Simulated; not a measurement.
The slab is C(100) 2x1 dimer surface, 2 rows of 3 dimers, 6 layers, bottom layer H-capped and fixed; cell 10.1 x 7.5 Å; about 4 Å thick over the host's atoms, 24 atoms held. Level of theory: PBE-D3(BJ) (plane waves to 420 eV, PAW). Sampling: 1x2x1 k points. The slab states were run without spin polarisation. Slab thickness, cell and mesh are as stated and are not converged limits. Energies are static: no zero-point or thermal part.

End point of the saddle search for this step (that it has no second negative curvature is not shown): HF dissociates at its F-H bond, F on C and H on C (intradimer). Atoms near the reaction:

| atom | x (Å) | y (Å) | z (Å) |
|---|---|---|---|
| C(5) | 4.397 | 1.886 | 4.715 |
| C(19) | 4.397 | 4.402 | 4.715 |
| C(42) | 6.227 | 0.633 | 6.279 |
| C(43) | 7.616 | 0.633 | 6.260 |
| C(44) | 5.730 | 1.888 | 5.584 |
| C(45) | 8.097 | 1.900 | 5.584 |
| C(46) | 6.931 | 1.899 | 4.574 |
| C(47) | 9.433 | 1.887 | 4.718 |
| C(56) | 6.216 | 3.144 | 6.221 |
| C(57) | 7.689 | 3.144 | 6.388 |
| C(58) | 5.730 | 4.400 | 5.584 |
| C(59) | 8.097 | 4.388 | 5.584 |
| C(60) | 6.931 | 4.389 | 4.574 |
| C(61) | 9.433 | 4.400 | 4.718 |
| C(62) | 6.922 | 3.144 | 3.762 |
| C(70) | 6.227 | 5.655 | 6.279 |
| C(71) | 7.616 | 5.655 | 6.260 |
| F(a0) | 6.014 | 3.144 | 8.175 |
| H(a1) | 7.058 | 3.144 | 7.850 |

Which atoms move along the unstable mode, and how sharp is the barrier?


```csv
atom,x,y,z (unit mode)
H(a1),0.58,0.00,-0.44
F(a0),-0.21,0.00,-0.51
C(56),-0.19,0.00,0.20
C(57),0.05,0.00,0.25
```
The curvature along the mode is -10.7 eV/Å^2 (its overall sign is arbitrary for the vector); the point lies 0.62 eV over the start.
